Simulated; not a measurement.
A calculation on ZnSnP2 (I-42d, No. 122; start mp-4175) returned lattice constant a 5.571 Å, lattice parameter c 11.184 Å, equilibrium volume per atom 21.69 Å³/atom.

Q: Which level of theory produced these numbers?
A. PBE-D4
B. PBE
C. PBEsol
D. LDA

A: D, LDA

The others give: PBE 5.702 Å, 11.434 Å, 23.23 Å³/atom; PBE-D4 5.630 Å, 11.299 Å, 22.38 Å³/atom; PBEsol 5.621 Å, 11.283 Å, 22.28 Å³/atom.

Unless a cell is named, each level is at its own relaxed cell (LDA 21.69, PBE 23.23, PBE-D4 22.38, PBEsol 22.28 Å³/atom).

Caveats: the relaxation could not lower the start's symmetry, so the cell can be a saddle point above a distorted one (PBE, PBE-D4, PBEsol, LDA). The program's density-functional and Hartree–Fock values are scalar-relativistic unless marked +SOC, with PAW data made under PBE.

A start named mp-… is a Materials Project structure, which can be a computed phase never made.
